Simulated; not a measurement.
## TaS2: pressure series

Start from TaS₂ in the CdI2 type structure (space group P-3m1, No. 164; layered, stacked along the Cartesian z axis).

```xyz
3
Lattice="3.3664 0.0000 0.0000 -1.6832 2.9154 0.0000 0.0000 0.0000 5.9543" Properties=species:S:1:pos:R:3 pbc="T T T"
Ta     0.0000     0.0000     0.0000
S      0.0000     1.9436     1.5190
S      1.6832     0.9718     4.4353
```

Cell and atoms are relaxed at each pressure.

All numbers come from r2SCAN+rVV10, PAW, 500 eV (spin-orbit coupling left out).

```
change            lattice parameter a  c/a ratio
----------------  -------------------  ---------
base                          3.366 Å      1.769
pressure −1 GPa               3.379 Å      1.808
pressure 3 GPa                3.334 Å      1.716
pressure 7 GPa                3.295 Å      1.685
pressure 15 GPa               3.232 Å      1.660
pressure 30 GPa               3.137 Å      1.647
pressure 50 GPa               3.040 Å      1.652
pressure 75 GPa               2.945 Å      1.669
pressure 100 GPa              2.870 Å      1.686
```

Load acts through the strain it causes; cell and atoms are relaxed under it. Stability against distortions was not tested. Competing high-pressure phases were not computed. All final runs are without spin polarisation. An odd electron count without spin: TaS2.
